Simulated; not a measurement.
We consider KNbO₃ (Amm2, No. 38), described by PBEsol (PAW).

Run with plane-wave cutoff 520 eV, 8×8×8 k mesh, Fermi–Dirac smearing 0.01 eV, no spin polarisation, scalar-relativistic PAW data made under PBE.

Computed at the level's own relaxed cell.

Question: Estimate the band gap and smallest direct gap on the k points sampled that the calculation returns.

Answer: 
- band gap = 1.97 eV
- smallest direct gap on the k points sampled = 2.81 eV

Spin–orbit coupling is not included.

The result took very roughly 17 core-seconds.
